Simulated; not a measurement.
Zincblende BN under tension along [110], which lowers its symmetry to Imm2, the program with r2SCAN, rigid bands: Condition of this run: uniaxial stress along [110] of -63 GPa (compression positive) (the target of the relaxation). band gap 3.50 eV, N_c = 7.91e18 cm⁻³ and N_v = 1.16e19 cm⁻³ at 300 K, conductivity masses along x (a = (0.09, 1.89, 1.76) Å; b = (1.89, 0.09, 1.76) Å; c = (1.98, 1.98, 0.00) Å) of 0.324 mₑ (electrons) and 0.618 mₑ (holes). Take k_BT = 0.02585 eV.

What thermal injection velocity √(2k_BT/πm) limits a ballistic channel along the direction named?

9.45e6 cm/s for electrons and 6.84e6 cm/s for holes, a ratio of √(m_h/m_e) = 1.38, for dilute carriers.

Find the intrinsic carrier density and the intrinsic Fermi level.

n_i = √(N_c N_v) exp(−E_g/2k_BT) = 9.58e18 × exp(−67.69) = 3.8e-11 cm⁻³. The level lies (k_BT/2) ln(N_v/N_c) = 5 meV from mid-gap (positive towards the conduction band). Each 0.1 eV added to the gap lowers n_i by a factor of 6.9.

A film of it is 2 nm thick, with its normal along the direction named. Estimate the confinement energies in an infinite well.

ħ²π²/(2m t²) = 0.376 eV·nm²/(m/mₑ × t²) gives 290 meV for electrons and 152 meV for holes, so the gap would widen to about 3.94 eV. Finite barriers and nonparabolic bands lower this, and with several valleys or bands the heaviest mass along the normal sets the lowest level, not this average.

Rigid, parabolic bands with the computed gap; masses take one relaxation time for all states. Spin-orbit coupling is left out. Geometry: cell and atoms relaxed with PBEsol.
